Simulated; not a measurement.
CsPbCl₃ under load (space group P4/mmm): band-edge transport data

```xyz
5
Lattice="5.6059 0.0000 0.0000 0.0000 5.6059 0.0000 0.0000 0.0000 5.7290" Properties=species:S:1:pos:R:3 pbc="T T T"
Cs     0.0000     0.0000     0.0000
Pb     2.8030     2.8030     2.8645
Cl     0.0000     2.8030     2.8645
Cl     2.8030     0.0000     2.8645
Cl     2.8030     2.8030     0.0000
```

All values below come from PBEsol with spin-orbit coupling, rigid bands (plane waves, PAW). Condition of this run: uniaxial stress zz = -1 GPa (compression positive) (the target of the relaxation). Geometry: cell and atoms relaxed with PBEsol, then loaded as said. The five-atom cell is the cubic high-temperature perovskite stretched along z, without the octahedral tilts of the room-temperature phase.

| Item | Result |
|---|---|
| band gap | 0.67 eV |
| electron conductivity mass (300 K, dilute) | 0.174 mₑ |
| hole conductivity mass (300 K, dilute) | 0.148 (x), 0.148 (y), 0.173 (z) mₑ |
| effective density of states N_c (300 K) | 1.7e18 cm⁻³ |
| effective density of states N_v (300 K) | 1.4e18 cm⁻³ |
| density-of-states mass, electrons | 0.165 mₑ |
| density-of-states mass, holes | 0.148 mₑ |
| Seebeck coefficient, n-type 1e19 cm⁻³, 300 K | -101 μV/K |
| Seebeck coefficient, p-type 1e19 cm⁻³, 300 K | 93 μV/K |

Rigid bands; masses and Seebeck coefficients take one relaxation time τ for all states and one kind of carrier; polarons and phonon drag are left out.
